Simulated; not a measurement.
A frame of ab initio MD of molten Si34O77 on silicon (111), 964 fs into this leg, kinetic temperature 3230 K, at a set volume with crystal atoms held. The leg lasts 1.0 ps and starts with fresh velocities, so the frame isn't in equilibrium. It is a model cell: composition and starting density were chosen by hand.

```
CELL_PARAMETERS angstrom
     11.60360     0.00000     0.00000
      0.00000    13.39870     0.00000
      0.00000     0.00000    20.26192
ATOMIC_POSITIONS crystal
  Si 0.16667 0.08337 0.01481
  Si 0.00000 0.33332 0.01481
  Si 0.16667 0.58334 0.01481
  Si 0.00000 0.83336 0.01481
  Si 0.50002 0.08337 0.01481
  Si 0.33334 0.33332 0.01481
  Si 0.50002 0.58334 0.01481
  Si 0.33334 0.83336 0.01481
  Si 0.83336 0.08337 0.01481
  Si 0.66669 0.33332 0.01481
  Si 0.83336 0.58334 0.01481
  Si 0.66669 0.83336 0.01481
  Si 0.00000 0.00000 0.05380
  Si 0.16667 0.25002 0.05380
  Si 0.00000 0.49997 0.05380
  Si 0.16667 0.75000 0.05380
  Si 0.33334 0.00000 0.05380
  Si 0.50002 0.25002 0.05380
  Si 0.33334 0.49997 0.05380
  Si 0.50002 0.75000 0.05380
  Si 0.66669 0.00000 0.05380
  Si 0.83336 0.25002 0.05380
  Si 0.66669 0.49997 0.05380
  Si 0.83336 0.75000 0.05380
  Si 0.00000 0.00000 0.17067
  Si 0.16667 0.25002 0.17067
  Si 0.00000 0.49997 0.17067
  Si 0.16667 0.75000 0.17067
  Si 0.33334 0.00000 0.17067
  Si 0.50002 0.25002 0.17067
  Si 0.33334 0.49997 0.17067
  Si 0.50002 0.75000 0.17067
  Si 0.66669 0.00000 0.17067
  Si 0.83336 0.25002 0.17067
  Si 0.66669 0.49997 0.17067
  Si 0.83336 0.75000 0.17067
  Si 0.00000 0.16666 0.20965
  Si 0.16667 0.41668 0.20965
  Si 0.00000 0.66663 0.20965
  Si 0.16667 0.91666 0.20965
  Si 0.33334 0.16666 0.20965
  Si 0.50002 0.41668 0.20965
  Si 0.33334 0.66663 0.20965
  Si 0.50002 0.91666 0.20965
  Si 0.66669 0.16666 0.20965
  Si 0.83336 0.41668 0.20965
  Si 0.66669 0.66663 0.20965
  Si 0.83336 0.91666 0.20965
  Si 0.00000 0.16666 0.32652
  Si 0.16667 0.41668 0.32652
  Si 0.00000 0.66663 0.32652
  Si 0.16667 0.91666 0.32652
  Si 0.33334 0.16666 0.32652
  Si 0.50002 0.41668 0.32652
  Si 0.33334 0.66663 0.32652
  Si 0.50002 0.91666 0.32652
  Si 0.66669 0.16666 0.32652
  Si 0.83336 0.41668 0.32652
  Si 0.66669 0.66663 0.32652
  Si 0.83336 0.91666 0.32652
  Si 0.16667 0.08337 0.36551
  Si 0.00000 0.33332 0.36551
  Si 0.16667 0.58334 0.36551
  Si 0.00000 0.83336 0.36551
  Si 0.50002 0.08337 0.36551
  Si 0.33334 0.33332 0.36551
  Si 0.50002 0.58334 0.36551
  Si 0.33334 0.83336 0.36551
  Si 0.83336 0.08337 0.36551
  Si 0.66669 0.33332 0.36551
  Si 0.83336 0.58334 0.36551
  Si 0.66669 0.83336 0.36551
  Si 0.94218 0.83743 0.89790
  Si 0.74622 0.86158 0.49478
  Si 0.36435 0.68644 0.90686
  Si 0.16014 0.14586 0.63324
  Si 0.78760 0.69942 0.87777
  Si 0.68990 0.34431 0.85929
  Si 0.99682 0.75033 0.50535
  Si 0.14362 0.51707 0.71170
  Si 0.31586 0.68863 0.74643
  Si 0.30883 0.53808 0.46749
  Si 0.46707 0.25157 0.53896
  Si 0.99315 0.35533 0.47492
  Si 0.82509 0.01137 0.54757
  Si 0.76487 0.93833 0.70188
  Si 0.65553 0.55492 0.68100
  Si 0.24696 0.85256 0.48951
  Si 0.77510 0.98735 0.93519
  Si 0.30191 0.01135 0.81609
  Si 0.97465 0.82649 0.74102
  Si 0.08721 0.32740 0.59681
  Si 0.17189 0.16275 0.86516
  Si 0.77184 0.47484 0.49292
  Si 0.75022 0.11600 0.79012
  Si 0.60806 0.76167 0.63897
  Si 0.49335 0.44194 0.75618
  Si 0.94953 0.16027 0.53585
  Si 0.19174 0.88190 0.71915
  Si 0.35484 0.80241 0.63190
  Si 0.05147 0.36135 0.79211
  Si 0.58157 0.10366 0.51553
  Si 0.31924 0.06954 0.54664
  Si 0.01662 0.14838 0.77063
  Si 0.95830 0.44282 0.87341
  Si 0.92704 0.62729 0.76622
  O  0.83223 0.95579 0.63147
  O  0.26379 0.58042 0.73402
  O  0.36956 0.15113 0.49402
  O  0.65586 0.32049 0.93552
  O  0.27770 0.13275 0.82422
  O  0.88844 0.09710 0.76703
  O  0.20611 0.77242 0.74304
  O  0.65195 0.69409 0.91776
  O  0.20465 0.14996 0.94297
  O  0.40668 0.01783 0.97893
  O  0.71469 0.00867 0.75851
  O  0.47289 0.79316 0.59110
  O  0.60697 0.24121 0.51326
  O  0.76116 0.54687 0.72406
  O  0.13391 0.30257 0.84976
  O  0.99578 0.55416 0.71996
  O  0.15363 0.42303 0.75879
  O  0.86920 0.77794 0.46212
  O  0.79797 0.47502 0.57251
  O  0.08309 0.94789 0.40010
  O  0.05525 0.09637 0.57109
  O  0.08147 0.15781 0.40616
  O  0.80534 0.51510 0.09463
  O  0.74412 0.24627 0.79678
  O  0.69722 0.79003 0.55942
  O  0.55919 0.08975 0.44135
  O  0.55761 0.37159 0.81743
  O  0.31262 0.89915 0.67407
  O  0.79270 0.03496 0.09688
  O  0.29665 0.12515 0.62206
  O  0.46680 0.03970 0.54863
  O  0.91973 0.24979 0.49588
  O  0.38392 0.70945 0.68383
  O  0.24178 0.63402 0.94399
  O  0.18685 0.00849 0.14840
  O  0.74232 0.07036 0.86213
  O  0.84997 0.87918 0.74071
  O  0.67799 0.42507 0.43808
  O  0.98995 0.56024 0.88127
  O  0.99109 0.83936 0.81648
  O  0.47682 0.58413 0.92987
  O  0.05698 0.82144 0.92995
  O  0.36011 0.86272 0.44446
  O  0.90171 0.95346 0.90740
  O  0.19101 0.25575 0.61183
  O  0.42923 0.23844 0.98395
  O  0.57683 0.44469 0.66900
  O  0.05522 0.89796 0.68612
  O  0.64824 0.85345 0.68762
  O  0.05456 0.09869 0.84805
  O  0.61678 0.66480 0.66952
  O  0.68270 0.04581 0.55058
  O  0.44192 0.53899 0.79441
  O  0.11162 0.81017 0.30781
  O  0.10406 0.78320 0.45717
  O  0.27907 0.79022 0.55767
  O  0.63838 0.07243 0.98610
  O  0.98486 0.34686 0.93547
  O  0.18827 0.57679 0.44371
  O  0.69401 0.87379 0.91551
  O  0.30870 0.68336 0.83066
  O  0.81750 0.40282 0.85285
  O  0.78599 0.65031 0.79432
  O  0.17703 0.97808 0.76765
  O  0.06757 0.50129 0.23769
  O  0.12306 0.14019 0.71524
  O  0.22373 0.97496 0.51302
  O  0.00205 0.26249 0.76127
  O  0.30165 0.42987 0.43303
  O  0.40081 0.78610 0.94106
  O  0.08939 0.38927 0.52256
  O  0.88277 0.42761 0.45899
  O  0.65145 0.89026 0.43493
  O  0.45498 0.56503 0.44982
  O  0.97617 0.25530 0.60838
  O  0.07843 0.43097 0.64135
  O  0.28768 0.42665 0.96554
```

All values below come from PBE, scalar-relativistic without spin-orbit coupling (plane waves to 420 eV, PAW). Sampling: the zone centre alone; Fermi-Dirac width 0.1 eV; no spin polarisation. One k-point is coarse where levels lie close to the Fermi energy, as here: forces can move by some tenths of an eV/Å on a denser mesh.

Problem. Predict the force on each atom.

Solution. 
| atom | Fx | Fy | Fz |
|---|---|---|---|
| Si1 | 0.79 | 1.62 | -0.03 |
| Si2 | -0.22 | 0.55 | 0.09 |
| Si3 | 2.38 | 1.96 | -1.79 |
| Si4 | 2.09 | -0.16 | 0.62 |
| Si5 | 1.58 | 2.35 | 1.02 |
| Si6 | -1.38 | -0.03 | -1.99 |
| Si7 | -0.55 | 0.73 | -2.52 |
| Si8 | 0.74 | -1.34 | 0.43 |
| Si9 | 3.79 | 2.04 | 2.48 |
| Si10 | 0.04 | 0.06 | 1.34 |
| Si11 | 0.31 | 0.19 | 0.31 |
| Si12 | 0.57 | 0.05 | -3.17 |
| Si13 | 0.28 | 0.11 | -0.93 |
| Si14 | 0.03 | -0.32 | 0.65 |
| Si15 | 0.57 | -0.55 | -0.64 |
| Si16 | -0.40 | -0.27 | 0.43 |
| Si17 | -1.62 | -0.97 | -0.96 |
| Si18 | 2.45 | 0.02 | 2.10 |
| Si19 | 0.12 | -0.17 | -0.70 |
| Si20 | -0.19 | 0.12 | 0.81 |
| Si21 | -0.70 | -2.89 | 2.17 |
| Si22 | 0.21 | 0.34 | -0.25 |
| Si23 | -0.03 | -1.13 | -0.06 |
| Si24 | -0.13 | -0.13 | -0.52 |
| Si25 | -0.57 | -0.20 | 0.61 |
| Si26 | -0.65 | 0.04 | -0.17 |
| Si27 | -4.47 | 1.39 | -3.54 |
| Si28 | 0.28 | 0.07 | -0.35 |
| Si29 | 1.32 | 1.43 | -0.36 |
| Si30 | -0.37 | 0.12 | -0.05 |
| Si31 | -0.25 | -0.23 | 0.15 |
| Si32 | 0.18 | 0.06 | -0.08 |
| Si33 | -0.84 | 0.37 | 0.74 |
| Si34 | -0.29 | -0.08 | -0.03 |
| Si35 | -0.27 | 0.01 | 0.37 |
| Si36 | 0.27 | 0.32 | 0.22 |
| Si37 | 0.35 | -0.25 | -0.16 |
| Si38 | 2.85 | -1.12 | 0.81 |
| Si39 | -0.73 | 0.94 | -0.57 |
| Si40 | -1.86 | -0.55 | -0.22 |
| Si41 | 0.50 | 0.47 | 0.19 |
| Si42 | -0.24 | -0.19 | 0.10 |
| Si43 | -0.01 | 0.23 | -0.05 |
| Si44 | -0.18 | -0.25 | 0.38 |
| Si45 | 0.08 | 0.33 | -0.03 |
| Si46 | -0.17 | -0.28 | 0.06 |
| Si47 | -0.22 | 0.07 | -0.03 |
| Si48 | -0.23 | -0.17 | 0.22 |
| Si49 | -1.29 | 0.77 | 0.92 |
| Si50 | 0.61 | -0.83 | 0.24 |
| Si51 | -0.92 | -0.77 | 0.89 |
| Si52 | 3.53 | 3.40 | 1.07 |
| Si53 | 0.26 | -0.11 | 1.17 |
| Si54 | 0.15 | -0.32 | -0.18 |
| Si55 | 0.11 | -0.14 | -0.33 |
| Si56 | -0.13 | -0.23 | -0.82 |
| Si57 | 0.03 | -0.39 | 0.05 |
| Si58 | 0.26 | -0.03 | -0.52 |
| Si59 | 0.40 | -0.29 | 0.94 |
| Si60 | -0.09 | 0.11 | -0.41 |
| Si61 | 0.95 | -0.56 | -0.59 |
| Si62 | 0.45 | 0.14 | -2.14 |
| Si63 | -0.48 | 0.17 | -3.12 |
| Si64 | -1.20 | -0.50 | 0.99 |
| Si65 | 1.29 | -0.12 | 0.25 |
| Si66 | -0.44 | 2.36 | 0.58 |
| Si67 | -1.16 | -0.51 | 1.47 |
| Si68 | 1.45 | 0.87 | -1.76 |
| Si69 | 0.02 | -0.02 | -0.10 |
| Si70 | 0.37 | 2.62 | 1.10 |
| Si71 | -0.46 | -0.18 | 0.32 |
| Si72 | -0.09 | 0.07 | -3.30 |
| Si73 | -4.27 | 0.44 | -7.45 |
| Si74 | 1.32 | -2.39 | 2.79 |
| Si75 | -1.93 | -6.53 | -0.34 |
| Si76 | -3.66 | -0.71 | 2.02 |
| Si77 | -3.99 | 0.43 | 0.68 |
| Si78 | 1.05 | -1.36 | -4.27 |
| Si79 | -2.17 | -0.58 | 1.14 |
| Si80 | -2.36 | -1.85 | -1.67 |
| Si81 | -3.86 | -1.07 | 6.89 |
| Si82 | 4.92 | -1.60 | 1.12 |
| Si83 | -0.90 | 1.26 | -0.30 |
| Si84 | -3.20 | -0.91 | -2.42 |
| Si85 | -1.93 | -1.01 | 2.51 |
| Si86 | -4.39 | 0.08 | -4.09 |
| Si87 | 0.15 | -5.88 | -0.80 |
| Si88 | -1.68 | 1.14 | 3.43 |
| Si89 | -2.93 | -0.88 | -7.03 |
| Si90 | -0.68 | -0.87 | -1.27 |
| Si91 | -1.26 | -0.62 | -1.60 |
| Si92 | -2.56 | 4.21 | 1.46 |
| Si93 | -4.23 | 5.70 | 2.45 |
| Si94 | -0.95 | -0.48 | 1.48 |
| Si95 | 3.33 | 1.80 | 2.02 |
| Si96 | -0.65 | 12.94 | -8.04 |
| Si97 | 2.02 | 0.89 | 1.97 |
| Si98 | 1.38 | -3.60 | 6.97 |
| Si99 | -1.56 | 3.74 | -1.24 |
| Si100 | 0.89 | -0.19 | -3.58 |
| Si101 | 2.04 | -1.60 | 3.56 |
| Si102 | -1.28 | -0.52 | 1.73 |
| Si103 | 3.08 | -1.38 | -0.67 |
| Si104 | -1.43 | -3.19 | 0.45 |
| Si105 | -1.75 | -2.11 | 0.49 |
| Si106 | -2.72 | 2.78 | 0.20 |
| O107 | -0.37 | 2.20 | -2.51 |
| O108 | -4.31 | -2.81 | -2.64 |
| O109 | -2.00 | 3.73 | -0.97 |
| O110 | 0.02 | -0.10 | -2.00 |
| O111 | 3.11 | -1.18 | -1.92 |
| O112 | 1.19 | 0.97 | -1.22 |
| O113 | 0.27 | -2.36 | 0.49 |
| O114 | 4.90 | -0.47 | -1.77 |
| O115 | -0.76 | -1.41 | 0.55 |
| O116 | 0.16 | -0.30 | -1.63 |
| O117 | -3.12 | 1.23 | -2.53 |
| O118 | 4.11 | -0.29 | 2.33 |
| O119 | -2.54 | -2.93 | 1.12 |
| O120 | 1.73 | -1.81 | -1.07 |
| O121 | 1.83 | -3.80 | 0.71 |
| O122 | 3.05 | -0.84 | -0.36 |
| O123 | 1.24 | 0.41 | -0.21 |
| O124 | -0.16 | 1.68 | 0.82 |
| O125 | -2.04 | 1.06 | -2.16 |
| O126 | -0.52 | -1.98 | -2.25 |
| O127 | 2.85 | -0.19 | 1.12 |
| O128 | 0.15 | -0.47 | 0.07 |
| O129 | -0.23 | 0.80 | -0.83 |
| O130 | -1.92 | -1.30 | 1.25 |
| O131 | -0.36 | 0.27 | 0.01 |
| O132 | -0.42 | -0.77 | -4.11 |
| O133 | 1.68 | 0.39 | -0.31 |
| O134 | -0.93 | -0.09 | -0.48 |
| O135 | -1.20 | 0.32 | -2.41 |
| O136 | 0.70 | -4.96 | -1.89 |
| O137 | 0.35 | -0.91 | 2.24 |
| O138 | -0.93 | 3.80 | -4.50 |
| O139 | 2.05 | 1.30 | -2.70 |
| O140 | 0.13 | 0.03 | 0.63 |
| O141 | 1.26 | -0.73 | -0.18 |
| O142 | -0.27 | -0.96 | 5.21 |
| O143 | 2.97 | -3.69 | 1.86 |
| O144 | -0.99 | -0.85 | 0.25 |
| O145 | -1.27 | -0.09 | -0.58 |
| O146 | 1.17 | -0.11 | 4.06 |
| O147 | -2.10 | 2.23 | 1.23 |
| O148 | 3.83 | -0.98 | 5.28 |
| O149 | -0.49 | -1.20 | -0.05 |
| O150 | 0.48 | -0.81 | 0.46 |
| O151 | 1.03 | 2.94 | -0.75 |
| O152 | -2.47 | 1.34 | -1.29 |
| O153 | -0.85 | 2.76 | 2.89 |
| O154 | 1.14 | -2.76 | 1.34 |
| O155 | 0.34 | -0.08 | -0.61 |
| O156 | 0.70 | 1.79 | -1.95 |
| O157 | -0.72 | -5.87 | 2.04 |
| O158 | 1.95 | 0.22 | 0.28 |
| O159 | 1.28 | -1.49 | -2.53 |
| O160 | -1.84 | -0.44 | -0.02 |
| O161 | 2.86 | 1.67 | -0.07 |
| O162 | -1.23 | 0.08 | 0.95 |
| O163 | -1.14 | 0.17 | -0.13 |
| O164 | -0.73 | 2.03 | -1.04 |
| O165 | -2.26 | 2.18 | 1.70 |
| O166 | 0.97 | 2.63 | 4.12 |
| O167 | 2.48 | 1.43 | -0.11 |
| O168 | -1.13 | 0.86 | 1.02 |
| O169 | 2.58 | 2.29 | 4.83 |
| O170 | 3.21 | -0.43 | 1.71 |
| O171 | 2.38 | -0.47 | 3.12 |
| O172 | 0.17 | -1.22 | -3.06 |
| O173 | 1.83 | 0.82 | 1.02 |
| O174 | -2.29 | 2.25 | -1.50 |
| O175 | 0.27 | -3.55 | -0.69 |
| O176 | -0.70 | 2.85 | 0.75 |
| O177 | 1.76 | -0.87 | 1.79 |
| O178 | 2.74 | -0.20 | 0.07 |
| O179 | 1.03 | -0.66 | 3.66 |
| O180 | -0.97 | 1.10 | -1.06 |
| O181 | -0.43 | -0.56 | -0.89 |
| O182 | 2.09 | 1.64 | 1.44 |
| O183 | 0.98 | -0.77 | 2.14 |
(forces in eV/Å)
